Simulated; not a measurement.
Strongest site found for several adsorbates on rock-salt TaC (100) (C + Ta on top).

Host crystal: rock-salt TaC, a metal or without a clear band gap (PBE).

Method: PBE (plane waves to 420 eV, PAW).

Counted are starts at which the adsorbate stayed whole and on top. Thin slabs; no dispersion, zero-point or thermal terms; energies are against the bulk metal, so positive values mean that the atom is held less strongly than in its own metal, not that it is unbound.

| adsorbate, area an adsorbate | reference | bonded to | E_ads (eV) | shortest bond to the host (Å) |
|---|---|---|---|---|
| Mg, 40 Å² | an atom of hcp Mg | C + 4 Ta | 0.80 | 2.27 |
| Al, 40 Å² | an atom of fcc Al | C + 4 Ta | (withheld) | 2.03 |
| Sc, 40 Å² | an atom of hcp Sc | C + 4 Ta | (withheld) | 2.09 |
| Y, 40 Å² | an atom of hcp Y | C + 4 Ta | (withheld) | (withheld) |

### Question
Fill in the missing entries.

### Answer

- Al, 40 Å², E_ads (eV): 0.74
- Sc, 40 Å², E_ads (eV): 1.09
- Y, 40 Å², E_ads (eV): 0.96
- Y, 40 Å², shortest bond to the host (Å): 2.26
